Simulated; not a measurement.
Data:

```
CELL_PARAMETERS angstrom
      2.90880     0.00000     0.00000
      0.00000     2.82407     0.00000
      0.00000     0.00000     4.07475
ATOMIC_POSITIONS crystal
  Ti 0.00000 0.00000 0.00000
  Al 0.50000 0.50000 0.50000
```

No spin polarisation.

The values are results of an electronic-structure code, PBE, PAW, cutoff 420 eV, no SOC, not measurements. Settings: 20×20×14 k-points, 0.1 eV Fermi–Dirac smearing.

Task: Predict the band gap, stress and space group.

Result: The band gap comes out as zero and the stress (xx, yy, zz, yz, xz, xy; compression positive) comes out as (-5.3, -1.7, -2.4, 0.0, 0.0, 0.0) GPa. The space group is Pmmm (No. 47).

The cells carry an imposed strain or load. Stability against distortions was not tested. All final runs are without spin polarisation. The cell was made from TiAl (space group P4/mmm, No. 123) by this change: uniaxial strain ε_xx = +3.00 %.
